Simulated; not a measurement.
CuRhO2 (R-3m, No. 166, 4 atoms in the cell; start mp-14116)

These are PBEsol (PAW) values and carry that method's errors.

Settings: plane-wave cutoff 500 eV, 14×14×14 k mesh, Fermi–Dirac smearing 0.05 eV, no spin polarisation, scalar-relativistic PAW data made under PBE.

Cell (relaxed at this level):

CuRhO₂ is modelled in the trigonal space group R-3m, hexagonal axes (No. 166), Pearson symbol hR4. Cell: a = b = 3.071 Å, c = 16.915 Å, α = β = 90.00°, γ = 120.00°. Cu on 3a sees 2 O at 1.821 Å (linear). Rh on 3b sees 6 O at 2.035 Å (octahedral). O on 6c is coordinated by 1 Cu at 1.821 Å and 3 Rh at 2.035 Å (tetrahedral). (Neighbours: up to the widest gap in distance over summed covalent radii, below 1.35, at either atom; cation-cation and far metal-metal contacts left out.)
(The calculation used a cell of 4 atoms; values per cell refer to that cell.)

```
Quantity                       Result
--------  ---------------------------
band gap  0.71 eV (on the SCF k mesh)
```

Note: the relaxation could not lower the start's symmetry, so the cell can be a saddle point above a distorted one.

Spin–orbit coupling is not included.

It cost about 2.1 core-minutes (a rough figure) of CPU time.

A start named mp-… is a Materials Project structure, which need not be a measured phase.
